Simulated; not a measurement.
Band offset of CdS/CdSe (110) on CdSe by the potential line-up, from a (110) superlattice of 11 layers of CdS and 7 of CdSe (both in the zinc blende type), in-plane lattice that of CdSe; the cell holds Cd18S11Se7 (CdS and CdSe held in this type, which need not be the stable form). Offsets are the edge of CdSe less that of CdS.

Levels used, each named beside its values: PBE (plane waves to 420 eV, PAW); HSE06 (plane waves to 420 eV, PAW). Geometries and values that name no level are of the first. Scalar-relativistic, without spin–orbit coupling; PBE gaps are too small against experiment. Its k-point mesh 6×4×1, Fermi–Dirac width 0.01 eV. HSE06 ran on meshes of its own (5×3×5); its edges and gaps are taken over the mesh and over extra points off it, mostly where PBE has its edges.

```json
[
 {"quantity (eV)": "valence edge over the bulk's mean potential (HSE06)", "CdS": "0.080", "CdSe": "-0.226"},
 {"quantity (eV)": "conduction edge over the same (HSE06)", "CdS": "1.730", "CdSe": "1.184"}
]
```

In the superlattice the mean electrostatic potential energy in CdSe lies +0.561 eV against that in CdS (PBE).

Q: Work out the offsets.

A: Valence: -0.226 − (0.080) + (+0.561) = +0.255 eV. Conduction: 1.184 − (1.730) + (+0.561) = +0.015 eV.
